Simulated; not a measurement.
The reference is ZnS in the zinc blende structure (space group F-43m, No. 216; a = 5.443 Å). Axes: x, y, z lie along the cube axes.

Structures relaxed with the program, PBE, PAW, cutoff 420 eV, scalar-relativistic without spin-orbit coupling.

Base:

Simulated powder pattern, Mo Kα, λ = 0.71073 Å (kinematic, ideal powder, no thermal factors, no anomalous dispersion; the 10 strongest lines at most, above 2 %, up to 2θ = 40°):

```csv
2θ (°),I/Imax (%),hkl
12.99,100,(111)
15.00,12,(200)
21.28,68,(220)
25.01,48,(311)
26.14,3.7,(222)
30.27,11,(400)
33.07,19,(331)
33.95,4.3,(420)
37.30,22,(422)
39.66,13,(511)
```

After one change:

Simulated powder pattern, Mo Kα, λ = 0.71073 Å (kinematic, ideal powder, no thermal factors, no anomalous dispersion; the 10 strongest lines at most, above 2 %, up to 2θ = 40°):

```csv
2θ (°),I/Imax (%)
12.94,100
14.78,8.3
20.96,23
21.32,45
24.71,33
25.31,15
29.82,7.8
33.09,13
36.95,15
37.58,7.1
```

Task: Which of these changes matches the shifts?
(A) biaxial strain −3.00 %, plane normal [001], relaxed out of plane
(B) biaxial strain +0.50 %, plane normal [001], relaxed out of plane
(C) biaxial strain +3.00 %, plane normal [001], relaxed out of plane
(D) biaxial strain +1.50 %, plane normal [001], relaxed out of plane

Result: D, biaxial strain +1.50 %, plane normal [001], relaxed out of plane. Its volume per atom is 20.41 Å³ against 20.16 Å³, and its space group is I-4m2 (No. 119).

Whether these cells are dynamically stable was not tested.
